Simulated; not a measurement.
# Cubic perovskite TlCdF3

Level of theory: PBEsol (plane waves, PAW).

Settings: plane-wave cutoff 520 eV, 8×8×8 k mesh, Fermi–Dirac smearing 0.01 eV, scalar-relativistic PAW data made under PBE.

Cell: measured lattice: a = 4.4000 Å, b = 4.4000 Å, c = 4.4000 Å, α = 90.00°, β = 90.00°, γ = 90.00°.

```yaml
band_gap: 3.65 eV
smallest_direct_gap_on_the_k_points_sampled: 4.13 eV
direct gap at Γ: 6.40 eV
```

Note: cell and atoms aren't relaxed at this level.

Spin–orbit coupling is not included; with these elements it can move the gap by several tenths of an eV or more.

Static lattice: no zero-point or thermal effects.

The program is a code for electronic structure.
